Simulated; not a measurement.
CsSnI3, response to strain

Take CsSnI3 in the cubic perovskite structure (space group Pm-3m, No. 221; a = 6.271 Å) as the base. Axes: x, y, z lie along the cube axes.

Strains are applied to the cell and any free atomic positions relax.

The values are results of PBE, PAW, 420 eV (no spin-orbit coupling), not measurements.

Notes on the quantities. energy relative to the base: free energy F.

```json
[
 {"uniaxial strain ε_zz (%)": "0", "energy relative to the base (meV/atom)": "0.0"},
 {"uniaxial strain ε_zz (%)": "0.6", "energy relative to the base (meV/atom)": "0.0"},
 {"uniaxial strain ε_zz (%)": "1.2", "energy relative to the base (meV/atom)": "?"},
 {"uniaxial strain ε_zz (%)": "1.8", "energy relative to the base (meV/atom)": "1.1"},
 {"uniaxial strain ε_zz (%)": "2.4", "energy relative to the base (meV/atom)": "2.2"},
 {"uniaxial strain ε_zz (%)": "3", "energy relative to the base (meV/atom)": "3.6"}
]
```

**Question.** Fit ΔE = Aε² + Bε³ (ε in %) to the rows shown and predict the withheld row.

**Answer.** Least squares on the printed values gives A = 0.260 and B = 0.047 meV/atom (largest residual 0.1 meV/atom); this predicts 0.5 meV/atom, and the run gives 0.4 meV/atom, in agreement.

Whether these cells are dynamically stable was not tested. Many cubic perovskites are stable only at high temperature; tilts and polar distortions were not tested.
